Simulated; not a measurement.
The reference is CdGeAs$_{2}$ in the chalcopyrite structure (space group I-42d, No. 122; a = 5.942 Å, c = 11.312 Å). Axes: x, y, z lie along a, b, c of the conventional cell.

Calculations: PBEsol (plane waves to 420 eV, PAW, no spin-orbit coupling).

It is then changed as follows: uniaxial strain ε_zz = +0.75 %, all other strain components held at zero, atoms relaxed at fixed cell.

Predict the stress tensor and what it implies for the stiffness.

Stress of the strained cell less that of the base (GPa, compression positive):
```
  -0.35    0.00    0.00
   0.00   -0.35    0.00
   0.00    0.00   -0.60
```

Then −Δσ_ii/ε with ε = 0.0075 gives relaxed-ion elastic constants: C33 ≈ 80 GPa, C13 ≈ 47 GPa and C23 ≈ 47 GPa.

Whether these cells are dynamically stable was not tested.

The program is a quantum-chemistry and plane-wave code.
